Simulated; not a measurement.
Run on Li2O (Fm-3m, 3 atoms in the cell): relaxation of cell and atoms.

Computed with PBE (plane waves, PAW).

```yaml
crystal:
  lattice:
    - [0.00000, 2.30884, 2.30884]
    - [2.30884, 0.00000, 2.30884]
    - [2.30884, 2.30884, 0.00000]
  atoms:
    - { symbol: Li, position: [0.25000, 0.25000, 0.25000] }
    - { symbol: Li, position: [0.75000, 0.75000, 0.75000] }
    - { symbol: O, position: [0.00000, 0.00000, 0.00000] }
```

Reference input (self-consistent single point, DFT, PBE, plane waves, default PAW files): kpoints.mp_grid.grid = 12 12 12; hamiltonian.xc = pbe; hamiltonian.pseudopotentials = {kind: paw} (the program's default PAW files); scf.occupations.method = fermi_dirac; scf.occupations.width = 0.0007 Ry. This run's input differs from it in these lines:

```diff
@@ -17,2 +17,4 @@
   occupations: { method: fermi_dirac, width: 0.0007 Ry }
+relax:
+  cell: {}
 output:
```

Log, with long lists cut:

```
   [... SCF lines of the steps left out ...]
relax step   1: F+E_penalty+E_count = -979.86258546 eV  Δ(F+E_penalty+E_count) = +0.000e0 eV  max|allowed force component| = 2.776e-17 eV/Å  Δτ_max = 0.0000 Å  P = +0.438 GPa  Ω = 24.616 Å³  (6 SCF iters, dr2 threshold 1.00e-7 eV, accepted)
relax step   2: F+E_penalty+E_count = -979.86255427 eV  Δ(F+E_penalty+E_count) = +3.119e-5 eV  max|allowed force component| = 7.710e-17 eV/Å  Δτ_max = 0.0000 Å  P = +0.290 GPa  Ω = 24.658 Å³  energy of the carried Pulay correction = -1.279e-4 eV  (6 [...]
relax step   3: F+E_penalty+E_count = -979.86237911 eV  Δ(F+E_penalty+E_count) = +1.752e-4 eV  max|allowed force component| = 1.295e-16 eV/Å  Δτ_max = 0.0000 Å  P = +0.001 GPa  Ω = 24.742 Å³  energy of the carried Pulay correction = -3.790e-4 eV  (6 [...]
relax step   4: F+E_penalty+E_count = -979.86282333 eV  Δ(F+E_penalty+E_count) = -4.442e-4 eV  max|allowed force component| = 1.264e-16 eV/Å  Δτ_max = 0.0000 Å  P = +0.028 GPa  Ω = 24.742 Å³  stress off target by 2.83e-2 GPa  SCF on the basis [...]
basis re-selected at this cell: Δ(F+E_penalty+E_count) = -4.442e-4 eV, ΔP = +0.027 GPa vs the last step
the relaxation is at rest under the 48 symmetry operations that the run kept from its start: a minimum is not shown …
Free energy (F): -979.862823 eV
Internal energy: -979.862823 eV  (E = F + TS)
E sigma→0 (E₀):  -979.862823 eV
Fermi energy:    5.396990 eV
--- Forces (eV/Å), atoms counted from 1 ---
  atom   1  Li     0.00000000     0.00000000     0.00000000
   [... zero for the other atoms too ...]
--- Stress (GPa, compression-positive) ---
   [... lines left out ...]
  cell:  # Å, volume = 24.7421 Å³
   [... lines left out ...]
    - [1.2197046803743819e-33, 2.312786503378871, 2.312786503378871]
    - [2.312786503378871, 1.7567091235287688e-33, 2.312786503378871]
    - [2.312786503378871, 2.312786503378871, 9.382649907449145e-34]
  atoms:
    - { symbol: Li, position: [0.25, 0.25, 0.25] }
    - { symbol: Li, position: [0.75, 0.75, 0.75] }
    - { symbol: O, position: [-1.638256184360263e-34, 1.4232011183912032e-34, 2.2435963700509504e-34] }
```

The run converged.  The full log also holds: “iter 3 did not close the SCF: its close was put off for the readings that it lacked (scf_convergence_deferred on its scf_iter line)”. The full log also holds: “iter 4 did not close the SCF: its close was put off for the readings that it lacked (scf_convergence_deferred on its scf_iter line)”.

Summary of the result:
- Free energy E − TS (on the zero of these files) = -979.8628 eV
- Top of the valence band (on the code's own zero) = 2.90 eV
- Gap on the k-point mesh = 4.98 eV
- Pressure = 0.03 GPa
- Final cell = a = b = c = 3.271 Å, α = β = γ = 60.00°
- Final volume per atom = 8.25 Å³
- Relaxation steps = 4

The starting cell has typed, rounded lattice constants, without a prior relaxation at this level. Its lattice was rescaled by a random factor within 2.5 % of one. The relaxation keeps the symmetry of its start, so its end need not be a minimum. The program's pressure includes its estimate of the finite-basis (Pulay) stress.

Keys are those of the program.
